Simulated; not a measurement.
```
CELL_PARAMETERS angstrom
     -6.06905     6.07577     6.08006
      6.07028    -6.07300     6.07853
      6.07703     6.08098    -6.07730
ATOMIC_POSITIONS crystal
  Mg 0.99792 0.24732 0.75064
  Cd 0.99882 0.49997 0.49978
  Cd 0.00231 0.75123 0.25120
  Cd 0.25095 0.00232 0.75103
  Mg 0.00132 0.00313 0.99965
  Cd 0.25377 0.25094 0.49910
  Mg 0.25560 0.50389 0.25149
  Mg 0.50183 0.75254 0.74670
  Cd 0.25310 0.75009 0.00480
  Zn 0.50191 0.99734 0.50034
  Mg 0.49852 0.24980 0.25227
  Cd 0.74596 0.49630 0.74618
  Mg 0.49823 0.49971 0.00049
  Mg 0.74705 0.75337 0.50101
  Cd 0.74659 0.99743 0.25060
  Cd 0.74744 0.24630 0.99524
  Se 0.24772 0.49164 0.99862
  Se 0.25722 0.75116 0.75233
  Se 0.26539 0.00112 0.50128
  Se 0.50129 0.25628 0.00822
  Se 0.24997 0.25201 0.24374
  Se 0.49964 0.50824 0.75696
  Se 0.49940 0.75744 0.49897
  Se 0.74991 0.99311 0.99576
  Se 0.49971 0.00646 0.26468
  Se 0.74157 0.23645 0.73534
  Se 0.74283 0.50226 0.49324
  Se 0.99874 0.75478 0.99761
  Se 0.74464 0.74282 0.25083
  Se 0.99353 0.99861 0.74852
  Se 0.00091 0.24840 0.50595
  Se 0.00621 0.49754 0.24744
```

The mixing enthalpy is taken against the end members in the zinc blende type (which need not be the stable form of CdSe and MgSe), relaxed in the same cell and mesh.

Method: PBE (plane waves to 420 eV, PAW). Spin–orbit coupling is left out; PBE gaps are too small against experiment. Its k-point mesh 3×3×3, Fermi–Dirac width 0.01 eV.

Give the composition and order of this alloy cell, and its volume, bond lengths, mixing enthalpy and gap.

A 32-atom cell of (Zn,Cd,Mg)Se started in the zinc blende structure, site fractions Zn 0.062, Cd 0.500, Mg 0.438, short-range order -0.07 among the nearest mixed sites of the first mixed sublattice (0 is random, a negative value favours unlike neighbours), space group P1 at the end.
| Property | Result |
|---|---|
| volume per atom | 28.05 Å³ |
| Cd–Se bonds (within 1.22 times the sum of covalent radii) | 2.677 Å on average, from 2.669 to 2.687 (32) |
| Mg–Se bonds (within 1.22 times the sum of covalent radii) | 2.600 Å on average, from 2.588 to 2.618 (28) |
| Se–Zn bonds (within 1.22 times the sum of covalent radii) | 2.507 Å on average, from 2.505 to 2.510 (4) |
| mixing enthalpy per site of the mixed sublattice | 9 meV |
| departure of the mean lattice parameter from Vegard's line | under 0.15 %, inside the noise of the relaxations |
| PBE gap over the mesh and listed points off it | 1.32 eV |
